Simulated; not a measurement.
Start of a relaxation of GaN-ML on ZnO-ML (facing N atop Zn, held by symmetry; ZnO-ML and GaN-ML a predicted or substrate-bound sheet, here free; layers strained to one cell):

```
CELL_PARAMETERS angstrom
      3.27111     0.00000     0.00000
     -1.63556     2.83287     0.00000
      0.00000     0.00000    21.35000
ATOMIC_POSITIONS crystal
  Zn 0.33333 0.66667 0.42155
  O  0.66667 0.33333 0.42155
  Ga 0.00000 0.00000 0.57845
  N  0.33333 0.66667 0.57845
```

Calculation: PBE+D3(BJ) (plane waves to 420 eV, PAW). Spin–orbit coupling is left out. Its k-point mesh 12×12×1, Fermi–Dirac width 0.01 eV. A dipole correction is on.

Held fixed: the whole cell; free forces relaxed under 0.012 eV/Å.

### Question
What does it relax into, and how much energy is released?

### Answer
The energy falls by 0.056 eV, and the end has space group P3m1, which the start had and the run cannot lower; the largest move of an atom within the cell is 0.302 Å (Zn1).

```
CELL_PARAMETERS angstrom
      3.27111     0.00000     0.00000
     -1.63556     2.83287     0.00000
      0.00000     0.00000    21.35000
ATOMIC_POSITIONS crystal
  Zn 0.33333 0.66667 0.43568
  O  0.66667 0.33333 0.43243
  Ga 0.00000 0.00000 0.56550
  N  0.33333 0.66667 0.56638
```
